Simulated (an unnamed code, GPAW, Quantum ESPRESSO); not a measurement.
**Code comparison for LuFeC2 (Amm2, 4 atoms in the cell)**

Self-consistent single point, at a second geometry (lattice scaled by 0.98). First geometry:

```
CELL_PARAMETERS angstrom
      3.45355     0.00000     0.00000
      0.00000     2.24877     2.95639
      0.00000    -2.24877     2.95639
ATOMIC_POSITIONS crystal
  Lu 0.00000 0.99225 0.99225
  Fe 0.50000 0.39129 0.39129
  C  0.50000 0.85728 0.54418
  C  0.50000 0.54418 0.85728
```
Moments meant for the start (each program seeds them in its own way; μB, in the order of the atoms Lu Fe C C): 0.0 4.0 0.0 0.0.

Shared settings, as the unnamed code writes them: kpoints.mp_grid.grid = 7 6 6; scf.occupations.method = fermi_dirac; scf.occupations.width = 0.01 Ry. Potentials and cutoffs stand in the table.

| code | model | ΔF from the first geometry (meV/atom) | largest force (eV/Å) | cutoff |
|---|---|---|---|---|
| Quantum ESPRESSO | LDA (PZ), PSlibrary ultrasoft (LDA) pseudopotentials | -29.4 | 0.861 | 55 Ry |
| GPAW | LDA (Perdew-Wang 92), GPAW PAW datasets LDA (gpaw-data 1.0.1) | -19.7 | 0.831 | 950 eV |
| unnamed code | LDA (PW92), PAW files made with PBE | -24.5 | 0.853 | default |

Size of the force on each atom (eV/Å): Sizes of forces hide their directions.

| code | Lu1 | Fe2 | C3 | C4 |
|---|---|---|---|---|
| Quantum ESPRESSO | 0.196 | 0.633 | 0.861 | 0.861 |
| GPAW | 0.269 | 0.617 | 0.831 | 0.831 |
| unnamed code | 0.254 | 0.573 | 0.853 | 0.853 |

On the unnamed code's run: spin-orbit coupling is off. The starting moments vanished: the run ended non-magnetic, which need not be the lowest state. At the first geometry a moment of 0.40 μB per cell remained (GPAW: 0.38 μB, also gone at the second geometry), so ΔF includes the loss of this moment. The program warned that a starting moment was not kept.

The spread over the programs that give each value: ΔF from the first geometry within 9.7 meV/atom; largest force within 0.030 eV/Å.

The same LDA comes in different parametrisations, which differ slightly.

The starting cell comes from a database of computed structures (which also holds hypothetical and non-ambient phases and stackings), without a prior relaxation at this level. For this run, on top of that: lattice scaled by 0.98.

Left out of this page: Elk (not drawn, or without a comparable value).

Keys are those of the unnamed code.
